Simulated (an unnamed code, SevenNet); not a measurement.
**Rutile ZnF₂: properties by level of theory**

Reference values: lattice constant a 4.704 Å (measured, room temperature, no zero-point or thermal correction; as tabulated in Kurzydłowski et al. (2020), arXiv:1912.01850); lattice parameter c 3.134 Å (measured, room temperature, not corrected to a static lattice; as tabulated in Kurzydłowski et al. (2020), arXiv:1912.01850).

```csv
level (code),lattice constant a (Å),c axis length (Å)
SevenNet-l3i5 (SevenNet),[?],3.188
PBE (unnamed code),4.802,3.174
PBE-D4 (unnamed code),[?],[?]
rVV10 (unnamed code),4.764,3.187
```

Q: What belongs in the gaps?

A: 
- SevenNet-l3i5 (SevenNet), lattice constant a (Å): 4.797
- PBE-D4 (unnamed code), lattice constant a (Å): 4.759
- PBE-D4 (unnamed code), c axis length (Å): 3.170

Differences from the reference values (errors of the level alone only where the reference is corrected to a static lattice):

```
level          lattice constant a (%)  lattice parameter c (%)
-------------  ----------------------  -----------------------
SevenNet-l3i5                   +1.98                    +1.72
PBE                             +2.08                    +1.28
PBE-D4                          +1.17                    +1.15
rVV10                           +1.28                    +1.69
```

Nearest: lattice constant a, not ranked (reference at room or unstated temperature); lattice parameter c, not ranked (reference at room or unstated temperature).

Machine-learned potentials (SevenNet-l3i5) are trained on DFT data, which may include these solids.

The unnamed code's density-functional and Hartree–Fock values are scalar-relativistic unless marked +SOC, with PAW data made under PBE.

Differences are worked out from the printed values.

The computed numbers hold no vibrational or temperature effects.
